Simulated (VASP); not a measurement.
InP: transverse stress against strain

InP (zinc blende, F-43m, 26.410 Å³/atom and stress up to 0.07 GPa in the relaxed cell, cube axes along x, y and z) under an equal strain ε along x and y, with z held. PBE in VASP (plane waves, PAW), 480 eV, 10×10×10 Γ-centred mesh, Gaussian smearing 0.05 eV; ions are relaxed, or left where forces stay under 0.02 eV/Å, within the symmetry of each cell. Stress is positive for a compressed cell.

Here s stands for strain and y for stress zz.

```csv
strain (%),stress zz (GPa)
-1.50,1.59
-1.00,1.05
-0.50,0.55
0.00,0.07
0.50,-0.37
1.00,-0.79
1.50,-1.19
3.00,?
```

Task: Using a straight line, estimate the missing y at s = 3.00 from the other rows, showing the fit.

Result: Means: s 0, y 0.130. About the means, the sum of products is -6.4700 and the sum of squares of s is 7.0000; the slope is their ratio. Least squares gives y = 0.130 - 0.9243·s. Residuals (row less fit): 0.074, -0.004, -0.042, -0.060, -0.038, 0.004, 0.066; standard error 0.058 (degrees of freedom: 5). The slope gives the elastic constant 2C12 = 92 ± 2 GPa (± standard error of the fit, which holds the terms cut off). At the withheld row, y = 0.130 - 0.9243 × 3.0 = -2.643 GPa. The calculation gives -2.22 GPa, 0.423 GPa above the prediction (11.1 % of the range of y in the table). The row lies outside the fitted rows, so this is an extrapolation. From the scatter of the fitted rows alone, a prediction at this place has a standard error of 0.090 GPa, so the miss is 4.7 times that.

A polynomial of degree 2 through the 12 other runs of the series gives -2.20 there, so most of the miss is curvature that the fit leaves out. This level leaves no gap over 0.05 eV at strain 3.00 %. Rows are the converged runs of the series near zero and its far end, less any whose ions stayed unrelaxed beside relaxed ones; series whose fitted rows scatter by over a few per cent of the range, as at a crossing or softening among them, aren't shown in this form. Most that stay on the fit to the last digits aren't either.
